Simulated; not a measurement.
Base system: K2S in the anti-fluorite structure (space group Fm-3m, No. 225; a = 7.336 Å). Axes: x, y, z lie along the cube axes.

Computed with an electronic-structure code, PBEsol, PAW, cutoff 420 eV, no spin-orbit coupling.

Strains are applied to the cell and any free atomic positions relax; under biaxial strain the out-of-plane vector relaxes too.

One change was made to it. Results:

```csv
quantity,base,after
energy relative to the base (free energy F),0 meV/atom,+2.9 meV/atom
"pressure (mean of the normal stresses, compression positive)",0.01 GPa,-0.44 GPa
band gap,2.35 eV,2.27 eV
```

Problem. Which of these changes matches the shifts?
A. biaxial strain −2.08 %, plane normal [111], relaxed out of plane
B. biaxial strain −2.50 %, plane normal [111], relaxed out of plane
C. biaxial strain +2.08 %, plane normal [111], relaxed out of plane
D. biaxial strain −0.83 %, plane normal [111], relaxed out of plane
E. biaxial strain +0.83 %, plane normal [111], relaxed out of plane

Solution. C, biaxial strain +2.08 %, plane normal [111], relaxed out of plane. For comparison, the band gap in the other runs: biaxial strain −2.08 %, plane normal [111], relaxed out of plane gives 2.38 eV; biaxial strain +0.83 %, plane normal [111], relaxed out of plane gives 2.32 eV; biaxial strain −2.50 %, plane normal [111], relaxed out of plane gives 2.38 eV; biaxial strain −0.83 %, plane normal [111], relaxed out of plane gives 2.36 eV.

No phonon test of stability was made.
